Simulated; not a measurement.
Start of a relaxation of Si/AlAs (001) superlattice on Si, mixed-anion interfaces in a 2x1 pattern:

```
CELL_PARAMETERS angstrom
      7.73808     0.00000     0.00000
      0.00000     3.86904     0.00000
      0.00000     0.00000    34.12946
ATOMIC_POSITIONS crystal
  As 0.25000 0.00000 0.00000
  Si 0.75000 0.00000 0.00000
  Si 0.25000 0.50000 0.04005
  Si 0.75000 0.50000 0.04005
  Si 0.00000 0.50000 0.08010
  Si 0.50000 0.50000 0.08010
  Si 0.00000 0.00000 0.12015
  Si 0.50000 0.00000 0.12015
  Si 0.25000 0.00000 0.16019
  Si 0.75000 0.00000 0.16019
  Si 0.25000 0.50000 0.20024
  Si 0.75000 0.50000 0.20024
  Si 0.00000 0.50000 0.24029
  Si 0.50000 0.50000 0.24029
  Si 0.00000 0.00000 0.28034
  Si 0.50000 0.00000 0.28034
  Si 0.25000 0.00000 0.32039
  Si 0.75000 0.00000 0.32039
  Si 0.25000 0.50000 0.36044
  Si 0.75000 0.50000 0.36044
  Si 0.00000 0.50000 0.40049
  Si 0.50000 0.50000 0.40049
  Si 0.00000 0.00000 0.44053
  Si 0.50000 0.00000 0.44053
  As 0.25000 0.00000 0.48058
  Si 0.75000 0.00000 0.48058
  Al 0.25000 0.50000 0.52387
  Al 0.75000 0.50000 0.52387
  As 0.00000 0.50000 0.56715
  As 0.50000 0.50000 0.56715
  Al 0.00000 0.00000 0.61044
  Al 0.50000 0.00000 0.61044
  As 0.25000 0.00000 0.65372
  As 0.75000 0.00000 0.65372
  Al 0.25000 0.50000 0.69701
  Al 0.75000 0.50000 0.69701
  As 0.00000 0.50000 0.74029
  As 0.50000 0.50000 0.74029
  Al 0.00000 0.00000 0.78358
  Al 0.50000 0.00000 0.78358
  As 0.25000 0.00000 0.82686
  As 0.75000 0.00000 0.82686
  Al 0.25000 0.50000 0.87015
  Al 0.75000 0.50000 0.87015
  As 0.00000 0.50000 0.91343
  As 0.50000 0.50000 0.91343
  Al 0.00000 0.00000 0.95672
  Al 0.50000 0.00000 0.95672
```

Method: PBE (plane waves to 420 eV, PAW). Scalar-relativistic, without spin–orbit coupling. Its k-point mesh 3×6×1, Fermi–Dirac width 0.01 eV.

Held fixed: cell quantities a, b, angles; free forces relaxed under 0.025 eV/Å.

Task: What does it relax into, and how much energy is released?

Result: The energy falls by 0.207 eV, and the end has space group Pmm2, which the start had and the run cannot lower.

```
CELL_PARAMETERS angstrom
      7.73808     0.00000     0.00000
      0.00000     3.86904     0.00000
      0.00000     0.00000    34.30841
ATOMIC_POSITIONS crystal
  As 0.25000 0.00000 0.99976
  Si 0.75000 0.00000 0.00209
  Si 0.25000 0.50000 0.04253
  Si 0.75000 0.50000 0.04079
  Si 0.99685 0.50000 0.08119
  Si 0.50315 0.50000 0.08119
  Si 0.00214 0.00000 0.12098
  Si 0.49786 0.00000 0.12098
  Si 0.25000 0.00000 0.16119
  Si 0.75000 0.00000 0.16026
  Si 0.25000 0.50000 0.20090
  Si 0.75000 0.50000 0.20010
  Si 0.99877 0.50000 0.24024
  Si 0.50123 0.50000 0.24024
  Si 0.99878 0.00000 0.27997
  Si 0.50122 0.00000 0.27997
  Si 0.25000 0.00000 0.31927
  Si 0.75000 0.00000 0.32020
  Si 0.25000 0.50000 0.35885
  Si 0.75000 0.50000 0.36006
  Si 0.00275 0.50000 0.39923
  Si 0.49725 0.50000 0.39923
  Si 0.99300 0.00000 0.43878
  Si 0.50700 0.00000 0.43878
  As 0.25000 0.00000 0.47933
  Si 0.75000 0.00000 0.48008
  Al 0.25000 0.50000 0.52430
  Al 0.75000 0.50000 0.52223
  As 0.99840 0.50000 0.56661
  As 0.50160 0.50000 0.56661
  Al 0.00184 0.00000 0.61014
  Al 0.49816 0.00000 0.61014
  As 0.25000 0.00000 0.65392
  As 0.75000 0.00000 0.65306
  Al 0.25000 0.50000 0.69734
  Al 0.75000 0.50000 0.69662
  As 0.99887 0.50000 0.74033
  As 0.50113 0.50000 0.74033
  Al 0.99873 0.00000 0.78380
  Al 0.50127 0.00000 0.78380
  As 0.25000 0.00000 0.82670
  As 0.75000 0.00000 0.82761
  Al 0.25000 0.50000 0.87006
  Al 0.75000 0.50000 0.87121
  As 0.00273 0.50000 0.91402
  As 0.49727 0.50000 0.91402
  Al 0.98958 0.00000 0.95749
  Al 0.51042 0.00000 0.95749
```
